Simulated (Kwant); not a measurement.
System: π system c1ccncc1 between two chain leads. The π system is taken as planar. Atoms are numbered from 0 in the order of the SMILES. Site energies (eV, carbon 0): [0.0, 0.0, 0.0, -1.35, 0.0, 0.0]. Bonds (i, j, β in eV): (0,1,-2.7) (1,2,-2.7) (2,3,-2.7) (3,4,-2.7) (4,5,-2.7) (5,0,-2.7). Leads: chains of hopping −4.1 eV, joined by −1.4 eV to atoms 2 and 4.

Site energies and bond integrals are typed Hückel values.

Computed with Kwant: Hückel tight-binding model, one pz orbital an atom, one spin, coherent transport at 0 K. Conductance is in e²/h.

Sweep values stay those of the base run.

Base results: mean G (e²/h) over the sweep 0.18; transmission at E = 0 0.0020.

What follows from this one change: contacts moved from atoms [2, 4] to [1, 2]?

mean G over the sweep little changed (0.18 e²/h); transmission at E = 0 0.0020 → 0.031.

What follows from this one change: contacts moved from atoms [2, 4] to [0, 2]?

mean G over the sweep 0.18 → 0.081 e²/h; transmission at E = 0 little changed (0.0020).
